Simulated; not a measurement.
A structure of TaSe2 on TaSe2 (TaSe2 trigonal-prismatic (1H); upper layer slid by a sixth of the first lattice vector from Se atop Se, so facing Se atoms are still nearly atop each other) off equilibrium:

```yaml
crystal:
  lattice:
    - [3.43743, 0.00000, 0.00000]
    - [-1.71871, 2.97690, 0.00000]
    - [0.00000, 0.00000, 28.02000]
  atoms:
    - { symbol: Se, position: [0.66667, 0.33333, 0.32120] }
    - { symbol: Ta, position: [0.33333, 0.66667, 0.38116] }
    - { symbol: Se, position: [0.66667, 0.33333, 0.44111] }
    - { symbol: Se, position: [0.83333, 0.33333, 0.55889] }
    - { symbol: Ta, position: [0.50000, 0.66667, 0.61884] }
    - { symbol: Se, position: [0.83333, 0.33333, 0.67880] }
```

Calculation: PBE+D3(BJ) (plane waves to 420 eV, PAW). Scalar-relativistic, without spin–orbit coupling; the runs are not spin-polarised. Its k-point mesh 15×15×1, Fermi–Dirac width 0.05 eV. A dipole correction is on.

Question: What forces act on the atoms (eV/Å, in the order given)?

Answer: 
```tsv
atom	Fx	Fy	Fz
Se1	0.002	0.000	-0.080
Ta2	-0.012	0.000	0.183
Se3	-0.056	0.001	-0.165
Se4	0.056	0.001	0.165
Ta5	0.012	0.000	-0.183
Se6	-0.002	0.000	0.080
```
